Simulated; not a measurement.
A structure of fluorite-type CoSi2 (1 1 1) on silicon (1 1 1) (film strained to the substrate, faces as cut) off equilibrium:

```yaml
crystal:
  lattice:
    - [3.86787, 0.00000, -0.00194]
    - [1.93394, 3.34968, 0.05214]
    - [-2.10927, 0.16034, 25.56466]
  atoms:
    - { symbol: Si, position: [0.43043, 0.38850, 0.02314] }
    - { symbol: Si, position: [0.52516, 0.31805, 0.11425] }
    - { symbol: Si, position: [0.87966, 0.64297, 0.14468] }
    - { symbol: Si, position: [0.94319, 0.61826, 0.23727] }
    - { symbol: Si, position: [0.29679, 0.94511, 0.26819] }
    - { symbol: Si, position: [0.35906, 0.92260, 0.36078] }
    - { symbol: Si, position: [0.71242, 0.24961, 0.39153] }
    - { symbol: Si, position: [0.77287, 0.23024, 0.48468] }
    - { symbol: Si, position: [0.12438, 0.56043, 0.51498] }
    - { symbol: Si, position: [0.04804, 0.80148, 0.59812] }
    - { symbol: Co, position: [0.59960, 0.81379, 0.70494] }
    - { symbol: Co, position: [0.00628, 0.12775, 0.82242] }
    - { symbol: Co, position: [0.44199, 0.43919, 0.93927] }
    - { symbol: Si, position: [0.25398, 0.47776, 0.67965] }
    - { symbol: Si, position: [0.95128, 0.14114, 0.73265] }
    - { symbol: Si, position: [0.65601, 0.79796, 0.79313] }
    - { symbol: Si, position: [0.35926, 0.45367, 0.85098] }
    - { symbol: Si, position: [0.06900, 0.10934, 0.90961] }
    - { symbol: Si, position: [0.76089, 0.75775, 0.97700] }
```

All values below come from PBE (plane waves to 420 eV, PAW). Scalar-relativistic, without spin–orbit coupling; the runs are not spin-polarised. Its k-point mesh 9×9×1, Fermi–Dirac width 0.05 eV.

Question: What forces act on the atoms (eV/Å, in the order given), and what is the pressure?

Answer: 
| atom | Fx | Fy | Fz |
|---|---|---|---|
| Si1 | 0.151 | 0.122 | 0.546 |
| Si2 | 0.088 | 0.033 | -0.043 |
| Si3 | -0.005 | 0.073 | 0.067 |
| Si4 | 0.017 | 0.022 | 0.057 |
| Si5 | -0.005 | 0.026 | -0.029 |
| Si6 | 0.002 | -0.023 | 0.015 |
| Si7 | -0.001 | 0.115 | 0.011 |
| Si8 | 0.000 | 0.126 | -0.387 |
| Si9 | 0.005 | -0.362 | -0.484 |
| Si10 | 0.004 | 0.290 | 1.119 |
| Co11 | 0.003 | 0.007 | -0.489 |
| Co12 | -0.043 | -0.046 | -0.638 |
| Co13 | -0.603 | -0.114 | 0.454 |
| Si14 | 0.001 | -0.064 | 0.240 |
| Si15 | 0.008 | -0.092 | -0.289 |
| Si16 | 0.002 | 0.026 | 0.156 |
| Si17 | -0.046 | 0.038 | -0.180 |
| Si18 | 0.208 | -0.107 | 0.197 |
| Si19 | 0.216 | -0.069 | -0.322 |

Pressure: -0.94 GPa.
